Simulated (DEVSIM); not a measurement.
Structure: Ru/ZrO2/p-GaSb capacitor, at 300 K.

```tsv
layer (left to right)	material	thickness (nm)	Na (cm⁻³)
1	ZrO2	10.0	-
2	GaSb	1700	6.5e16
```

Metal gate on the left, work function 4.7 eV. Fixed charge at the semiconductor interface 7.2e11 cm⁻² (in units of +e); no interface traps.

Constants are typed, rounded textbook-type inputs, not results; the design itself was drawn at random and stands for no fabricated device. Values at 300 K.

```tsv
parameter	ZrO2	GaSb
gap (eV)	5.7	0.726
affinity (eV)	2.6	4.06
permittivity	25	15.7
Nc (cm⁻³)	-	2.1e17
Nv (cm⁻³)	-	1.8e19
```

DEVSIM, 1D Poisson equation in equilibrium, Boltzmann statistics, complete ionisation; no quantum confinement or tunnelling. Metal contacts follow the ideal Schottky-Mott rule: no Fermi-level pinning, no interface dipoles.

Problem. Tabulate band edges, carrier densities and field at 0.35 V on the gate.

Solution. Energies count from the Fermi level of the right contact; mesh points crowd at the junctions.

```csv
x (μm),Ec (eV),Ev (eV),n (cm⁻³),p (cm⁻³),field (V/cm)
0.000,1.750,-3.950,< 1e2,< 1e2,-12000
0.001170,1.749,-3.951,< 1e2,< 1e2,-12000
0.003238,1.746,-3.954,< 1e2,< 1e2,-12000
0.006356,1.743,-3.957,< 1e2,< 1e2,-12000
0.009084,1.739,-3.961,< 1e2,< 1e2,-12000
0.01012,0.279,-0.447,4.3e12,5.6e11,64000
0.01155,0.288,-0.438,3.0e12,7.9e11,63000
0.01607,0.316,-0.410,1.0e12,2.3e12,60000
0.02406,0.361,-0.365,1.8e11,1.3e13,54000
0.04090,0.441,-0.285,8.1e9,3.0e14,41000
0.07636,0.542,-0.184,1.6e8,1.5e16,17000
0.1890,0.581,-0.145,3.7e7,6.5e16,62
0.3884,0.581,-0.145,3.7e7,6.5e16,≈ 0
0.8082,0.581,-0.145,3.7e7,6.5e16,≈ 0
1.370,0.581,-0.145,3.7e7,6.5e16,≈ 0
1.549,0.581,-0.145,3.7e7,6.5e16,≈ 0
1.634,0.581,-0.145,3.7e7,6.5e16,≈ 0
1.675,0.581,-0.145,3.7e7,6.5e16,≈ 0
1.698,0.581,-0.145,3.7e7,6.5e16,≈ 0
1.705,0.581,-0.145,3.7e7,6.5e16,≈ 0
1.708,0.581,-0.145,3.7e7,6.5e16,≈ 0
1.710,0.581,-0.145,3.7e7,6.5e16,≈ 0
```
